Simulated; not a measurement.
The reference is MoS2 in the 2H-MoS2 type structure (space group P6_3/mmc, No. 194; a = 3.173 Å, c = 12.437 Å; layered, stacked along the Cartesian z axis).

Method: r2SCAN+rVV10, no spin-orbit coupling, earlier PAW set.

Each stacking is fully relaxed; shifts [u, v] are in units of the layer's in-plane vectors (at 120° in hexagonal layers), while a₁, a₂ are such vectors taken at 60°.

One change was made to it. Results:

The energy hardly moves; the band gap goes up by 0.01 eV to 1.02 eV; the volume per atom shrinks slightly (18.075 Å³ → 18.031 Å³); the gap character (in this cell's own zone, which can be folded) comes out as indirect, T → k = (0.167, -1/2, -0.167) in the run's primitive reciprocal basis.

**Question.** What was done to the base?
A. one layer a cell, next layer shifted by [0, 0], start P-6m2
B. two layers a cell, second turned by 180° and shifted by (a₁+a₂)/3, start P6_3/mmc
C. one layer a cell, next layer shifted by (a₁+a₂)/3, start R3m
D. two layers a cell, second turned by 180° and shifted by 2(a₁+a₂)/3, start P6_3/mmc

**Answer.** C, one layer a cell, next layer shifted by (a₁+a₂)/3, start R3m. For comparison, the energy relative to the base in the other runs: one layer a cell, next layer shifted by [0, 0], start P-6m2 gives +25 meV/atom; two layers a cell, second turned by 180° and shifted by (a₁+a₂)/3, start P6_3/mmc gives +24 meV/atom; two layers a cell, second turned by 180° and shifted by 2(a₁+a₂)/3, start P6_3/mmc gives +5 meV/atom.

No phonon test of stability was made. k-point labels follow each cell's own Brillouin zone.
